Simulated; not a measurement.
Start of a relaxation of Rh-slab on cBN(111), H below, bare-slab (a run towards one local minimum of the spacing) (facing atoms over hollows or bridges; layers strained to one cell):

```yaml
crystal:
  lattice:
    - [2.54673, 0.00000, 0.00000]
    - [-1.27336, 2.20553, 0.00000]
    - [0.00000, 0.00000, 32.59300]
  atoms:
    - { symbol: N, position: [0.33333, 0.66667, 0.30835] }
    - { symbol: B, position: [0.66667, 0.33333, 0.32459] }
    - { symbol: N, position: [0.66667, 0.33333, 0.37276] }
    - { symbol: B, position: [0.00000, 0.00000, 0.38901] }
    - { symbol: N, position: [0.00000, 0.00000, 0.43718] }
    - { symbol: B, position: [0.33333, 0.66667, 0.45342] }
    - { symbol: H, position: [0.33333, 0.66667, 0.27613] }
    - { symbol: Rh, position: [0.66667, 0.33333, 0.52246] }
    - { symbol: Rh, position: [0.33333, 0.66667, 0.58959] }
    - { symbol: Rh, position: [0.00000, 0.00000, 0.65673] }
    - { symbol: Rh, position: [0.66667, 0.33333, 0.72386] }
```

Calculation: PBE+D3(BJ) (plane waves to 420 eV, PAW). Spin–orbit coupling is left out. Its k-point mesh 18×18×1, Fermi–Dirac width 0.05 eV. A dipole correction is on.

Held fixed: the whole cell; x and y of atoms 10, 11 are held; free forces relaxed under 0.012 eV/Å.

What does it relax into, and how much energy is released?

The energy falls by 0.249 eV, and the end has space group P3m1, which the start had and the run cannot lower; the largest move of an atom within the cell is 0.212 Å (Rh8).

```yaml
crystal:
  lattice:
    - [2.54673, 0.00000, 0.00000]
    - [-1.27336, 2.20553, 0.00000]
    - [0.00000, 0.00000, 32.59300]
  atoms:
    - { symbol: N, position: [0.33333, 0.66667, 0.31053] }
    - { symbol: B, position: [0.66667, 0.33333, 0.32657] }
    - { symbol: N, position: [0.66667, 0.33333, 0.37346] }
    - { symbol: B, position: [0.00000, 0.00000, 0.39046] }
    - { symbol: N, position: [0.00000, 0.00000, 0.43736] }
    - { symbol: B, position: [0.33333, 0.66667, 0.45508] }
    - { symbol: H, position: [0.33333, 0.66667, 0.27865] }
    - { symbol: Rh, position: [0.66667, 0.33333, 0.51596] }
    - { symbol: Rh, position: [0.33333, 0.66667, 0.58654] }
    - { symbol: Rh, position: [0.00000, 0.00000, 0.65535] }
    - { symbol: Rh, position: [0.66667, 0.33333, 0.72414] }
```
